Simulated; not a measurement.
Start from a 16-atom supercell of PbTe in the rock salt structure (space group Fm-3m, No. 225) at its relaxed geometry.

```
CELL_PARAMETERS angstrom
      0.00000     6.56902     6.56902
      6.56902     0.00000     6.56902
      6.56902     6.56902     0.00000
ATOMIC_POSITIONS crystal
  Te 0.00000 0.00000 0.00000
  Te 0.00000 0.00000 0.50000
  Te 0.00000 0.50000 0.00000
  Te 0.00000 0.50000 0.50000
  Te 0.50000 0.00000 0.00000
  Te 0.50000 0.00000 0.50000
  Te 0.50000 0.50000 0.00000
  Te 0.50000 0.50000 0.50000
  Pb 0.25000 0.25000 0.25000
  Pb 0.25000 0.25000 0.75000
  Pb 0.25000 0.75000 0.25000
  Pb 0.25000 0.75000 0.75000
  Pb 0.75000 0.25000 0.25000
  Pb 0.75000 0.25000 0.75000
  Pb 0.75000 0.75000 0.25000
  Pb 0.75000 0.75000 0.75000
```

Calculations: PBE (plane waves to 420 eV, PAW, no spin-orbit coupling).

Base values:

| Item | Value |
|---|---|
| Pressure | 0.0 GPa |
| Mean distance from the defect site to its nearest host atoms | 328 pm |

It is then changed as follows: one Te atom is replaced by Pb, atoms relaxed at fixed cell, starting from a slightly rattled geometry.

Tabulated Pauling electronegativity and covalent radius: Te 2.10, 1.38 Å; Pb 2.33, 1.46 Å.

What does the calculation give for the pressure after the change?

The pressure goes from zero to -0.2 GPa.

Predict the new mean distance from the defect site to its nearest host atoms.

The mean distance from the defect site to its nearest host atoms stays 328 pm.

The magnetic state is the one reached from the starting moments; the real material's order can differ, and small cells can't hold many antiferromagnetic ones. In so small a cell the defect repeats every few ångströms: this is an ordered compound, not a dilute defect. The mesh was chosen for an insulator and is coarse for the gapless case. The defect cell is spin-polarised and ends with 0.9 μB.

The program is a code for electronic structure.
